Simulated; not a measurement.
The reference is CdSiP2 in the chalcopyrite structure (space group I-42d, No. 122; a = 5.644 Å, c = 10.500 Å).

Structures relaxed with plane-wave PAW DFT at the PBEsol level (unnamed code 420 eV), no spin-orbit coupling.

Base:

Simulated powder pattern, Cu Kα1, λ = 1.54056 Å (kinematic, ideal powder, no thermal factors, no anomalous dispersion; the 8 strongest lines at most, above 2 %, up to 2θ = 90°):

| 2θ (°) | I/Imax (%) | hkl |
|---|---|---|
| 17.83 | 31 | (101) |
| 28.06 | 100 | (112) |
| 30.02 | 16 | (103) |
| 36.58 | 20 | (211) |
| 45.41 | 20 | (220) |
| 47.25 | 37 | (204) |
| 54.24 | 28 | (312) |
| 57.45 | 12 | (116) |

It is then changed as follows: every Si is replaced by Mg, then cell and atoms are relaxed.

Problem. Predict the new powder pattern.

Solution. 
Simulated powder pattern, Cu Kα1, λ = 1.54056 Å (kinematic, ideal powder, no thermal factors, no anomalous dispersion; the 8 strongest lines at most, above 2 %, up to 2θ = 90°):

```tsv
2θ (°)	I/Imax (%)	hkl
16.87	53	(101)
27.37	100	(112)
28.38	12	(200)
33.19	20	(211)
40.57	29	(220)
47.75	35	(204)
49.63	37	(312)
78.95	15	(424)
```

The indices refer to each structure's own conventional cell; one index is shown for lines that coincide.

No phonon test of stability was made. As relaxed here, MgCdP2 is a hypothetical phase, not in the database extracts checked. The final runs are not spin-polarised. MgCdP2 keeps space group I-42d and fourfold coordination, but its cell changed shape markedly on relaxing (a = 6.285 Å, c = 9.566 Å).
